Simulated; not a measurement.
# Hypothetical P4_2/mnm GaN, pressure series

Start from GaN (space group P4_2/mnm, No. 136; a hypothetical phase, not in the database extracts checked).

```yaml
crystal:
  lattice:
    - [5.53504, 0.00000, 0.00000]
    - [0.00000, 5.53504, 0.00000]
    - [0.00000, 0.00000, 3.21404]
  atoms:
    - { symbol: Ga, position: [0.32058, 0.67942, 0.00000] }
    - { symbol: Ga, position: [0.67942, 0.32058, 0.00000] }
    - { symbol: Ga, position: [0.82058, 0.82058, 0.50000] }
    - { symbol: Ga, position: [0.17942, 0.17942, 0.50000] }
    - { symbol: N, position: [0.31781, 0.31781, 0.00000] }
    - { symbol: N, position: [0.68219, 0.68219, 0.00000] }
    - { symbol: N, position: [0.18219, 0.81781, 0.50000] }
    - { symbol: N, position: [0.81781, 0.18219, 0.50000] }
```

Cell and atoms are relaxed at each pressure.

Method: PBE/PAW, spin-orbit coupling left out.

Computed cases, in order: pressure −2 GPa; pressure −1 GPa; 0 GPa (base); pressure 0.3 GPa; pressure 0.7 GPa; pressure 1.5 GPa; pressure 3 GPa; pressure 5 GPa; pressure 7.5 GPa; pressure 10 GPa.

Question: Between which two neighbouring cases does the gap turn between direct and indirect?

Answer: Between pressure 5 GPa (1.90 eV, indirect, M–Γ (86 % along) → Γ) and pressure 7.5 GPa (1.98 eV, direct at Γ). The whole series: pressure −2 GPa: 1.66 eV, indirect, M–Γ (83 % along) → Γ; pressure −1 GPa: 1.69 eV, indirect, M–Γ (86 % along) → Γ; 0 GPa (base): 1.73 eV, indirect, M–Γ (86 % along) → Γ; pressure 0.3 GPa: 1.74 eV, indirect, M–Γ (86 % along) → Γ; pressure 0.7 GPa: 1.75 eV, indirect, M–Γ (86 % along) → Γ; pressure 1.5 GPa: 1.78 eV, indirect, M–Γ (86 % along) → Γ; pressure 3 GPa: 1.84 eV, indirect, M–Γ (86 % along) → Γ; pressure 5 GPa: 1.90 eV, indirect, M–Γ (86 % along) → Γ; pressure 7.5 GPa: 1.98 eV, direct at Γ; pressure 10 GPa: 2.06 eV, direct at Γ.

Load acts through the strain it causes; cell and atoms are relaxed under it. No phonon test of stability was made. Competing high-pressure phases were not computed.
